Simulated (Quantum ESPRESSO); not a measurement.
# Worked example: self-consistent single point of BaF2 (I4mm, 3 atoms in the cell) in Quantum ESPRESSO

Computed with PBE, PSlibrary PAW (PBE) pseudopotentials (plane waves; Quantum ESPRESSO).

The input file:

```fortran
&CONTROL
 calculation = 'scf',
 prefix = 'baf2',
 outdir = './out',
 pseudo_dir = './',
 tprnfor = .true.,
 tstress = .true.,
/
&SYSTEM
 ibrav = 0,
 nat = 3,
 ntyp = 2,
 ecutwfc = 55,
 ecutrho = 330,
 occupations = 'smearing',
 smearing = 'fd',
 degauss = 0.000734986,
/
&ELECTRONS
 conv_thr = 1.0d-10,
 mixing_beta = 0.3,
/
ATOMIC_SPECIES
Ba   137.3270  Ba.pbe-spn-kjpaw_psl.1.0.0.UPF
F     18.9984  F.pbe-n-kjpaw_psl.1.0.0.UPF
CELL_PARAMETERS {bohr}
   0.0000000000     5.8405765334     5.8405765334
   5.8405765334     0.0000000000     5.8405765334
   5.8405765334     5.8405765334     0.0000000000
ATOMIC_POSITIONS {crystal}
Ba    0.0080890000    0.0080890000   -0.0080890000
F     0.2500000000    0.2500000000    0.2500000000
F     0.7500000000    0.7500000000    0.7500000000
K_POINTS {automatic}
3 3 3  0 0 0
```

The program printed (abridged):

```
     file Ba.pbe-spn-kjpaw_psl.1.0.0.UPF: wavefunction(s)  5S 6S renormalized
     file F.pbe-n-kjpaw_psl.1.0.0.UPF: wavefunction(s)  2S 2P renormalized
     Message from routine setup:
     using ibrav=0 with symmetry is DISCOURAGED, use correct ibrav instead
     G-vector sticks info
     --------------------
     sticks:   dense  smooth     PW     G-vecs:    dense   smooth      PW
     Sum        1555    1039    301                40533    22123    3383

     bravais-lattice index     =            0
     lattice parameter (alat)  =       8.2598  a.u.
     unit-cell volume          =     398.4714 (a.u.)^3
     number of atoms/cell      =            3
     number of atomic types    =            2
     number of electrons       =        24.00
     number of Kohn-Sham states=           16
     kinetic-energy cutoff     =      55.0000  Ry
     charge density cutoff     =     330.0000  Ry
     scf convergence threshold =      1.0E-10
     mixing beta               =       0.3000
     number of iterations used =            8  plain     mixing
     Exchange-correlation= SLA  PW   PBX  PBC
                           (   1   4   3   4   0   0   0)

     crystal axes: (cart. coord. in units of alat)
               a(1) = (   0.000000   0.707107   0.707107 )
               a(2) = (   0.707107   0.000000   0.707107 )
               a(3) = (   0.707107   0.707107   0.000000 )

     reciprocal axes: (cart. coord. in units 2 pi/alat)
               b(1) = ( -0.707107  0.707107  0.707107 )
               b(2) = (  0.707107 -0.707107  0.707107 )
               b(3) = (  0.707107  0.707107 -0.707107 )

     ./Ba.pbe-spn-kjpaw_psl.1.0.0.UPF
     Pseudo is Projector augmented-wave + core cor, Zval = 10.0
     Shape of augmentation charge: PSQ
     Using radial grid of 1251 points,  7 beta functions with:
     Q(r) pseudized with 0 coefficients

     ./F.pbe-n-kjpaw_psl.1.0.0.UPF
     Pseudo is Projector augmented-wave + core cor, Zval =  7.0
     Shape of augmentation charge: PSQ
     Using radial grid of 1105 points,  4 beta functions with:
     Q(r) pseudized with 0 coefficients

     atomic species   valence    mass     pseudopotential
     Ba               10.00   137.32700     Ba( 1.00)
     F                 7.00    18.99840     F ( 1.00)

      8 Sym. Ops. (no inversion) found

   Cartesian axes

     site n.     atom                  positions (alat units)
         1        Ba     tau(   1) = (   0.0000000   0.0000000   0.0114396  )
         2        F      tau(   2) = (   0.3535534   0.3535534   0.3535534  )
         3        F      tau(   3) = (   1.0606602   1.0606602   1.0606602  )

     number of k points=     6  Fermi-Dirac smearing, width (Ry)=  0.0007
                       cart. coord. in units 2pi/alat
        k(    1) = (   0.0000000   0.0000000   0.0000000), wk =   0.0740741
        k(    2) = (   0.2357023   0.2357023  -0.2357023), wk =   0.5925926
        k(    3) = (   0.4714045   0.0000000   0.0000000), wk =   0.2962963
        k(    4) = (  -0.0000000  -0.4714045   0.4714045), wk =   0.5925926
        k(    5) = (   0.0000000   0.0000000   0.4714045), wk =   0.1481481
        k(    6) = (   0.4714045   0.4714045  -0.0000000), wk =   0.2962963

     Dense  grid:    40533 G-vectors     FFT dimensions: (  48,  48,  48)

     Smooth grid:    22123 G-vectors     FFT dimensions: (  40,  40,  40)

     Initial potential from superposition of free atoms

     starting charge      23.9834, renormalised to      24.0000

     Self-consistent Calculation

     iteration #  1     ecut=    55.00 Ry     beta= 0.30
     Davidson diagonalization with overlap
     ethr =  1.00E-02,  avg # of iterations =  4.5

     total energy              =    -555.39021984 Ry
     estimated scf accuracy    <       0.43350857 Ry

     iteration #  2     ecut=    55.00 Ry     beta= 0.30
     Davidson diagonalization with overlap
     ethr =  1.81E-03,  avg # of iterations =  2.0

     total energy              =    -555.44633890 Ry
     estimated scf accuracy    <       0.03444938 Ry

     iteration #  3     ecut=    55.00 Ry     beta= 0.30
     Davidson diagonalization with overlap
     ethr =  1.44E-04,  avg # of iterations =  4.7

     total energy              =    -555.45004449 Ry
     estimated scf accuracy    <       0.01218055 Ry

   [... 20 blocks of this kind left out ...]

     iteration # 24     ecut=    55.00 Ry     beta= 0.30
     Davidson diagonalization with overlap
     ethr =  1.17E-12,  avg # of iterations =  1.3

     total energy              =    -555.45120953 Ry
     estimated scf accuracy    <          3.2E-10 Ry

     iteration # 25     ecut=    55.00 Ry     beta= 0.30
     Davidson diagonalization with overlap
     ethr =  1.17E-12,  avg # of iterations =  1.0

     End of self-consistent calculation

          k = 0.0000 0.0000 0.0000 (  2733 PWs)   bands (ev):

   -19.7809 -15.6910 -15.6189  -4.5973  -4.5973  -4.5932   1.7457   1.7491
     1.7491   3.1640   3.1673   3.1673  10.0819  12.5139  12.5248  14.7425

          k = 0.2357 0.2357-0.2357 (  2761 PWs)   bands (ev):

   -19.6145 -15.8567 -15.7413  -4.7384  -4.7224  -4.7083   2.0634   2.0678
     2.5948   2.7141   3.0886   3.0895  11.7778  12.4970  12.5004  13.7616

   [... 4 blocks of this kind left out ...]

     the Fermi energy is     6.1617 ev

!    total energy              =    -555.45120953 Ry
     estimated scf accuracy    <          9.3E-12 Ry
     smearing contrib. (-TS)   =       0.00000000 Ry
     internal energy E=F+TS    =    -555.45120953 Ry

     The total energy is F=E-TS. E is the sum of the following terms:
     one-electron contribution =     -55.64030973 Ry
     hartree contribution      =      43.25144368 Ry
     xc contribution           =     -39.68175514 Ry
     ewald contribution        =    -106.06703054 Ry
     one-center paw contrib.   =    -397.31355780 Ry

     convergence has been achieved in  25 iterations

     Forces acting on atoms (cartesian axes, Ry/au):

     atom    1 type  1   force =     0.00000000    0.00000000   -0.00729940
     atom    2 type  2   force =     0.00000000    0.00000000    0.00364970
     atom    3 type  2   force =     0.00000000    0.00000000    0.00364970

     Total force =     0.008940     Total SCF correction =     0.000001

          total   stress  (Ry/bohr**3)                   (kbar)     P=       21.06
   0.00014396   0.00000000  -0.00000000           21.18        0.00       -0.00
   0.00000000   0.00014396  -0.00000000            0.00       21.18       -0.00
  -0.00000000  -0.00000000   0.00014159           -0.00       -0.00       20.83

   JOB DONE.
```

The run converged in 25 iterations.

The starting cell has typed, rounded lattice constants, without a prior relaxation at this level. Its lattice was rescaled by up to half a per cent. One atom was moved a little off its site on purpose.

Cost on one core of a shared machine: roughly 40 s.
